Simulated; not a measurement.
Start from SnSe$_{2}$ in the CdI2 type structure (space group P-3m1, No. 164; a = 3.840 Å, c = 6.006 Å; layered, stacked along the Cartesian z axis). Axes: x lies along a and z along c of the hexagonal cell.

Method: Kohn–Sham DFT with the PBE-D3(BJ) functional, run with PAW and 420 eV plane waves, spin-orbit coupling left out.

Base values:

| Property | Result |
|---|---|
| Band gap | 0.36 eV |
| Pressure | 0.00 GPa |
| Gap character | indirect, K–Γ (79 % along) → k = (0, 0.400, 1/3) in the run's primitive reciprocal basis |

Perturbation: compressive biaxial strain of 0.83 % in the plane normal to [001], as in epitaxy on a mismatched substrate; the out-of-plane cell vector and the atoms relax.

Q: What does the calculation give for the band gap, pressure and gap character after the change?

A: The band gap goes up by 0.08 eV, from 0.36 eV to 0.44 eV; the pressure (mean of the normal stresses, compression positive) goes from zero to 0.64 GPa; the gap character stays the same: indirect, K–Γ (79 % along) → k = (0, 0.400, 1/3) in the base cell's reciprocal basis, or a point equivalent to it by symmetry.

Stability against distortions was not tested.
